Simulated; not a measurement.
Starting structure for a constructed model of the (111) surface of fcc Au, a layer of Sc in place of the third plane (bottom of the slab: a bare face, its two planes held).

```
CELL_PARAMETERS angstrom
      2.93959     0.00000     0.00000
     -1.46980     2.54576     0.00000
      0.00000     0.00000    28.50000
ATOMIC_POSITIONS crystal
  Au 0.33333 0.66667 0.28230
  Au 0.66667 0.33333 0.36652
  Au 0.00000 0.00000 0.45073
  Sc 0.33333 0.66667 0.54211
  Au 0.66667 0.33333 0.63348
  Au 0.00000 0.00000 0.71770
```

All values below come from PBE (plane waves to 420 eV, PAW).

Model: 6-atom slab, 12.4 Å thick at the start, 15x15x1 mesh, Fermi-Dirac 0.1 eV, dipole correction, 2 atoms held, the rest relaxed; held to the start's symmetry, so lower structures may exist; no spin, no spin-orbit, no U. Held atoms (counted from 1): 1, 2.

Q: Which atoms move most when this structure relaxes, how far, and what energy is gained?

A: the energy falls by 0.25 eV. In PBE it is, or lies within 0.01 eV a 1x1 cell of, the lowest of the 2 structures of its composition computed so far; larger cells were not tried. Moves over a fifth of the largest (Å, atoms counted from 1):

```csv
atom,Δx,Δy,Δz
Au5,0.00,0.00,-0.49
Au6,0.00,0.00,-0.38
Sc4,0.00,0.00,-0.20
```

Path of the relaxation:

```
step  E − E_final (eV)  largest force component (eV/Å)
----  ----------------  ------------------------------
1                0.252                           1.018
2                0.056                           0.154
3                0.012                           0.102
4                0.000                           0.052
5                0.000                           0.058
6                0.000                           0.001
7                0.000                           0.001
```
